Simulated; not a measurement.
```xyz
1
Lattice="4.7570 0.0000 0.0000 2.3785 4.1197 0.0000 2.3785 -1.3732 1.0028" Properties=species:S:1:pos:R:3 pbc="T T T"
Li     0.0000     0.0000     0.0000
```

No spin polarisation.

All numbers come from PBE/PAW, no spin-orbit coupling. k-mesh 27×27×27 (Γ-centred); smearing 0.1 eV (Fermi–Dirac).

**Question.** Predict the in-plane stress and band gap.

**Answer.** 
* **Mean in-plane stress (compression positive)**: +0.7 GPa
* **Band gap**: zero

The cells carry an imposed strain or load. Stability against distortions was not tested. The cell was made from Li in the bcc (W type) structure (space group Im-3m, No. 229) by this change: biaxial strain −2.08 %, plane normal [111], relaxed out of plane.
